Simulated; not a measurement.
The reference is Mg$_{2}$Ge in the anti-fluorite structure (space group Fm-3m, No. 225).

```
CELL_PARAMETERS angstrom
      0.00000     3.21062     3.21062
      3.21062     0.00000     3.21062
      3.21062     3.21062     0.00000
ATOMIC_POSITIONS crystal
  Mg 0.25000 0.25000 0.25000
  Mg 0.75000 0.75000 0.75000
  Ge 0.00000 0.00000 0.00000
```

Cartesian axes are those of the cell as printed.

Calculations: PBE/PAW, spin-orbit coupling left out.

Strains are applied to the cell and any free atomic positions relax; under biaxial strain the out-of-plane vector relaxes too.

One change was made to it. Results:

```tsv
quantity	base	after
band gap	0.17 eV	zero
energy relative to the base (free energy F)	0 meV/atom	+9.4 meV/atom
volume per atom	22.06 Å³	22.94 Å³
```

Task: Which of these changes matches the shifts?
A) biaxial strain +2.50 %, plane normal [111], relaxed out of plane
B) biaxial strain +0.83 %, plane normal [111], relaxed out of plane
C) biaxial strain +0.42 %, plane normal [111], relaxed out of plane

Result: A, biaxial strain +2.50 %, plane normal [111], relaxed out of plane. For comparison, the band gap in the other runs: biaxial strain +0.42 %, plane normal [111], relaxed out of plane gives 0.15 eV; biaxial strain +0.83 %, plane normal [111], relaxed out of plane gives 0.13 eV.

Whether these cells are dynamically stable was not tested. The final runs are not spin-polarised. Gaps under 0.05 eV, about the width of the smearing, are given as zero. A zero or small gap of Mg2Ge can be the functional's error rather than a property of the material.
